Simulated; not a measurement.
Consider KCl in the rock salt structure (space group Fm-3m, No. 225; a = 6.3812 Å). Axes: x, y, z lie along the cube axes.

The values are results of plane-wave PAW DFT at the PBE level (unnamed code 420 eV), spin-orbit coupling left out, not measurements.

A first run, uniaxial strain ε_zz = +0.99 %, gives secant values C11 ≈ 34 GPa and C12 ≈ 6.2 GPa from its stress. A second run applies isotropic strain −2.25 %.

**Question.** What does linear elasticity predict for the bulk modulus −ΔP/(ΔV/V₀) in the second run, and what does the run give?

**Answer.** Linear elasticity: (C11 + 2 C12)/3 = 15 GPa. The run gives 20 GPa; any difference comes from nonlinear terms at these strains and numerical noise.

Whether these cells are dynamically stable was not tested.
